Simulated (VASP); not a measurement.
**MgSe: stress against strain**

MgSe (rock salt, Fm-3m, 20.209 Å³/atom and stress up to 0.01 GPa in the relaxed cell, cube axes along x, y and z) under an equal strain ε along x and y, with z held. PBEsol in VASP (plane waves, PAW), 480 eV, 10×10×10 Γ-centred mesh, Gaussian smearing 0.05 eV; ions are relaxed, or left where forces stay under 0.02 eV/Å, within the symmetry of each cell. Stress is positive for a compressed cell.

Here s stands for strain and y for stress xx.

| strain (%) | stress xx (GPa) |
|---|---|
| -1.50 | 2.69 |
| -1.00 | 1.74 |
| -0.50 | 0.85 |
| 0.00 | 0.01 |
| 0.50 | -0.77 |
| 1.00 | -1.51 |
| 1.50 | -2.19 |
| 3.00 | ? |

Fit y of the 7 rows that show it with a straight line. Means: s 0, y 0.117. About the means, the sum of products is -11.380 and the sum of squares of s is 7.0000; the slope is their ratio. Least squares gives y = 0.117 - 1.6257·s. Residuals (row less fit): 0.134, -0.003, -0.080, -0.107, -0.074, -0.001, 0.132; standard error 0.108 (degrees of freedom: 5). The slope gives the elastic constants C11 + C12 = 163 ± 4 GPa (± standard error of the fit, which holds the terms cut off).

Problem. Predict the withheld y at s = 3.00 from the fit, and compare with the calculation.

Solution. y = 0.117 - 1.6257 × 3.0 = -4.760 GPa. The calculation gives -4.00 GPa, 0.760 GPa above the prediction (11.4 % of the range of y in the table with this row's calculated value included). The row lies outside the fitted rows, so this is an extrapolation. From the scatter of the fitted rows alone, a prediction at this place has a standard error of 0.169 GPa, so the miss is 4.5 times that.

A polynomial of degree 2 through the 12 other runs of the series gives -3.94 there, so most of the miss is curvature that the fit leaves out. Rows are the converged runs of the series near zero and its far end, less any whose ions stayed unrelaxed beside relaxed ones; series whose fitted rows scatter by over a few per cent of the range, as at a crossing or softening among them, aren't shown in this form. Most that stay on the fit to the last digits aren't either.
